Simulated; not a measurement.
## PbTiO3/SrVO3 cubic perovskite (001) superlattice Pb5Sr3Ti4V4O24 on PbTiO3, with like interfaces (PbTiO3 held in this type, which need not be the stable form; untilted and non-polar, as the cell's symmetry holds it, where a distortion can lie lower)

A (001) superlattice of 4 unit cells of PbTiO3 and 4 of SrVO3 (both in the cubic perovskite type), in-plane lattice that of PbTiO3; the first cation plane of SrVO3 is replaced by that of PbTiO3, so both interfaces are alike; the cell holds Pb5O24Ti4V4Sr3 (PbTiO3 held in this type, which need not be the stable form; untilted and non-polar, as the cell's symmetry holds it, where a distortion can lie lower).

Level of theory: PBE (plane waves to 420 eV, PAW). Spin–orbit coupling is left out; the runs are not spin-polarised; with elements this heavy it can move edges by tenths of an eV. Its k-point mesh 9×9×2, Fermi–Dirac width 0.05 eV.

```
Item                                                                                                                                                                                   Result
------------------------------------------------------------------------  -------------------------------------------------------------------------------------------------------------------
period                                                                                                                                                                                31.08 Å
in-plane lattice vector                                                                                                                                                               3.967 Å
strain of bulk SrVO3 held on this lattice, in plane                                                                                                                                   +2.81 %
band offsets                                                              not given, since the middle of a layer isn't like its bulk (the averaged potential bends, or planes rumple or pair)
```

```
CELL_PARAMETERS angstrom
      3.96653     0.00000     0.00000
      0.00000     3.96653     0.00000
      0.00000     0.00000    31.08318
ATOMIC_POSITIONS crystal
  Pb 0.00000 0.00000 0.00097
  O  0.50000 0.50000 0.99944
  Ti 0.50000 0.50000 0.06309
  O  0.50000 0.00000 0.06306
  O  0.00000 0.50000 0.06306
  Pb 0.00000 0.00000 0.12768
  O  0.50000 0.50000 0.12719
  Ti 0.50000 0.50000 0.19085
  O  0.50000 0.00000 0.19091
  O  0.00000 0.50000 0.19091
  Pb 0.00000 0.00000 0.25477
  O  0.50000 0.50000 0.25477
  Ti 0.50000 0.50000 0.31869
  O  0.50000 0.00000 0.31864
  O  0.00000 0.50000 0.31864
  Pb 0.00000 0.00000 0.38187
  O  0.50000 0.50000 0.38235
  Ti 0.50000 0.50000 0.44646
  O  0.50000 0.00000 0.44648
  O  0.00000 0.50000 0.44648
  Pb 0.00000 0.00000 0.50858
  O  0.50000 0.50000 0.51011
  V  0.50000 0.50000 0.57237
  O  0.50000 0.00000 0.57284
  O  0.00000 0.50000 0.57284
  Sr 0.00000 0.00000 0.63241
  O  0.50000 0.50000 0.63303
  V  0.50000 0.50000 0.69364
  O  0.50000 0.00000 0.69378
  O  0.00000 0.50000 0.69378
  Sr 0.00000 0.00000 0.75477
  O  0.50000 0.50000 0.75477
  V  0.50000 0.50000 0.81590
  O  0.50000 0.00000 0.81577
  O  0.00000 0.50000 0.81577
  Sr 0.00000 0.00000 0.87713
  O  0.50000 0.50000 0.87651
  V  0.50000 0.50000 0.93717
  O  0.50000 0.00000 0.93671
  O  0.00000 0.50000 0.93671
```
